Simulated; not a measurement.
**Worked example: self-consistent single point of BW (I4_1/amd, 8 atoms in the cell) in the unnamed code**

Method: PBEsol, PAW files made with PBE (plane waves; the unnamed code).

Input as run:

Unnamed-code input:
```yaml
crystal:
  lattice:
    - [-1.549904, 1.549904, 8.376058]
    - [1.549904, -1.549904, 8.376058]
    - [1.549904, 1.549904, -8.376058]
  atoms:
    - { symbol: B, position_ang: [1.549904, 0.000000, 6.806552] }
    - { symbol: B, position_ang: [0.000000, -0.000000, 10.994581] }
    - { symbol: B, position_ang: [-0.000000, 0.000000, 5.757535] }
    - { symbol: B, position_ang: [1.549904, -0.000000, 1.569506] }
    - { symbol: W, position_ang: [0.000000, 1.549904, 0.889872] }
    - { symbol: W, position_ang: [-0.000000, 0.000000, 13.453959] }
    - { symbol: W, position_ang: [0.000000, -0.000000, 3.298157] }
    - { symbol: W, position_ang: [-0.000000, 1.549904, 7.486186] }
kpoints:
  mp_grid: { grid: [7, 7, 7] }
hamiltonian:
  xc: pbesol
  pseudopotentials: { paw: { folder: ./paw }, kind: paw }
scf:
  occupations: { method: fermi_dirac, width: 0.0073 Ry }
output:
  forces: true
  eigenvalues: true
  stress: true
```

Log, with long lists cut:

```
WARN basis.ecutwfc = 420 eV, the default
basis.fft_grid_basis auto: the FFT boxes are laid along the combinations [[1, 0, 1], [0, 1, 1], [0, 0, 1]] of the cell's own vectors, 3.100, 3.100 and 8.658 Å …
Pseudopotentials: kind: paw
Pseudopotential: B, paw, valence charge 3
Pseudopotential: W, paw, valence charge 14
Crystal: 8 atoms, lattice volume = 80.484 Å³
Basis set: ecut = 420 eV, 1599 PW (Γ), FFT grids on a1+a3, a2+a3, a3, exchange–correlation on 48×48×120 points (8 copies of the dense FFT grid, shifted against one another)
Bands: 42, of which v1, the nominal top of the filled ones, is band 34 counted from 1 (33 counted from 0)
Symmetry: 16 space group operations
Space group: I41/amd (ITA 141), of the structure as read, at distance tolerance 4.3e-5 Å
k-points: 40 of 343
PAW frozen core: B, regenerated for the run's functional, and the local potential with it
PAW frozen core: W, regenerated for the run's functional, and the local potential with it
Initial density: superposition of atomic densities (chi_scale 0.1, normalization cell, long waves kept (reshape's long-wave potential 0.00 eV rms))
Initial wavefunctions: pseudopotential atomic-orbital guess
Eigensolver: davidson
Functional: x = pbesol(κ = 0.804, μ = 0.12345679012345678), c = pbesol(β = 0.046)
SCF iter   1: F=—  HF=-41648.299398 eV  |F-HF|=—  |Δ(HF+E_count)|=         —  Δρ=9.53e-2  dr2=1.40e1  ethr=3.10e-3  ⟨swp⟩=5.7  Hψ=6694  notcnv=0
all-band conjugate gradients solve this SCF's bands
preconditioner: auto → Kerker (q_TF=auto, 2.653 Å⁻¹)
SCF iter   2: F=—  HF=-41645.177313 eV  |F-HF|=—  |Δ(HF+E_count)|=    3.12e0  Δρ=4.24e-2  dr2=2.68e0  ethr=3.10e-3  ⟨swp⟩=3.0  Hψ=3231  notcnv=0  defer=7
SCF iter   3: F=—  HF=-41644.431396 eV  |F-HF|=—  |Δ(HF+E_count)|=   7.46e-1  Δρ=6.86e-3  dr2=2.61e-2  ethr=3.10e-3  ⟨swp⟩=2.9  Hψ=2856  notcnv=0  defer=7
SCF iter   4: F=—  HF=-41644.428427 eV  |F-HF|=—  |Δ(HF+E_count)|=   2.97e-3  Δρ=7.65e-4  dr2=4.90e-4  ethr=3.84e-5  ⟨swp⟩=2.3  Hψ=2621  notcnv=0
SCF iter   5: F=—  HF=-41644.428360 eV  |F-HF|=—  |Δ(HF+E_count)|=   6.67e-5  Δρ=1.47e-4  dr2=2.08e-5  ethr=7.21e-7  ⟨swp⟩=2.0  Hψ=2438  notcnv=0
SCF iter   6: F=—  HF=-41644.428355 eV  |F-HF|=—  |Δ(HF+E_count)|=   5.14e-6  Δρ=2.81e-5  dr2=6.20e-7  ethr=3.06e-8  ⟨swp⟩=2.0  Hψ=2374  notcnv=0
SCF iter   7: F=-41644.428355 eV  HF=-41644.428355 eV  |F-HF|=4.78e-9  |Δ(HF+E_count)|=   1.21e-7  Δρ=3.38e-6  dr2=8.00e-9  ethr=1.47e-10  ⟨swp⟩=6.1  Hψ=6753  notcnv=0
SCF 1 converged in 7 iterations: F = -41644.428355 eV  dr2 = 8.00e-9
SCF converged after 7 iterations
Free energy (F): -41644.428355 eV
Harris-Foulkes:  -41644.428355 eV  (|F-HF|=4.78e-9)
Internal energy: -41644.351128 eV  (E = F + TS)
E sigma→0 (E₀):  -41644.389741 eV
Entropy (-TS):   -0.077227 eV (-9.653 meV/atom)
Fermi energy:    22.191453 eV
--- Per-component energies (eV) ---
  E_band       = -221.982069
  E_kinetic    = 1906.695236
  E_local      = -2254.770725  (includes V_loc(G=0)·N_el)
  E_nonlocal   = -61.268456
  E_hartree    = 973.764389
  E_xc         = -1204.044055
  E_vxc        = -1091.563301  (∫ρ·V_xc dr)
  E_paw        = -34105.944111  (= ΣΔE_a)
  E_vpaw       = -668.600064  (= ΣTr[D̂ρ^β])
  E_aug_tail   = 0.000670  (compensation charges beyond the density's cutoff)
  E_ewald      = -6899.730351
  E_core_change = 0.946275  (= ΣΔE_core)
  E_smearing   = -0.077227  (= −TS)
  E_closure    = 0.000000  (closes the sum)
  Σ components = -41644.428355   (vs F -41644.428355, Δ=0.00e0)
--- Forces (eV/Å), atoms counted from 1 ---
  atom   1  B     -0.00000000     0.00000000     0.01700922
  atom   2  B      0.00000000     0.00000000     0.01700922
  atom   3  B     -0.00000000     0.00000000    -0.01700922
  atom   4  B      0.00000000     0.00000000    -0.01700922
  atom   5  W      0.00000000     0.00000000    -0.05180054
  atom   6  W      0.00000000     0.00000000    -0.05180054
  atom   7  W      0.00000000    -0.00000000     0.05180054
  atom   8  W      0.00000000     0.00000000     0.05180054
  max |Σ_I F_I| component: 1.25e-18 eV/Å
--- Stress (GPa, compression-positive) ---
        7.568042       0.000000       0.000000
        0.000000       7.568042       0.000000
       -0.000000      -0.000000       7.323548
  P = ⅓ Tr σ = 7.4865 GPa (74.865 kbar)
  The stress holds the Pulay correction. Without it, at fixed plane waves, as pw.x and ABINIT print it: P = 7.3596 GPa
--- Band table (eV; the first three rows and the last of 40) ---
  k-point 0: bands = ["-52.3220", "-52.2855", "-52.2392", "-52.2023", "-17.0583", "-16.6359", "-16.6354", "-16.6354", "-16.6225", "-16.6198", "-16.6198", "-16.3199", "-16.3199", "-16.2702", "-16.2702", "-16.1629", "7.8022", "9.1962", "11.8240", [...]
  k-point 1: bands = ["-52.3076", "-52.2747", "-52.2403", "-52.2072", "-17.0070", "-16.8237", "-16.7726", "-16.6764", "-16.6558", "-16.6364", "-16.4608", "-16.3946", "-16.3776", "-16.3045", "-16.2679", "-16.1740", "8.5155", "9.5987", "12.6560", [...]
  k-point 2: bands = ["-52.2743", "-52.2515", "-52.2419", "-52.2191", "-16.9475", "-16.9447", "-16.8849", "-16.8161", "-16.7305", "-16.6652", "-16.6057", "-16.4842", "-16.4835", "-16.3228", "-16.2637", "-16.2334", "10.0596", "10.6488", "13.4427", [...]
  k-point 39: bands = ["-52.3020", "-52.3003", "-52.2195", "-52.2177", "-16.9606", "-16.9337", "-16.7156", "-16.6479", "-16.6276", "-16.5482", "-16.4602", "-16.3716", "-16.3700", "-16.2619", "-16.2545", "-16.2097", "8.6754", "8.6863", "12.8325", [...]
```

The run converged in 7 iterations.

The starting cell comes from a database of computed structures (which also holds hypothetical and non-ambient phases and stackings), without a prior relaxation at this level. Its lattice was rescaled by a random factor within 2.5 % of one. Spin-orbit coupling is off. Spin polarisation is off. With a pressure of about 7 GPa the cell is away from its equilibrium volume at this level. The unnamed code's pressure includes its estimate of the finite-basis (Pulay) stress.
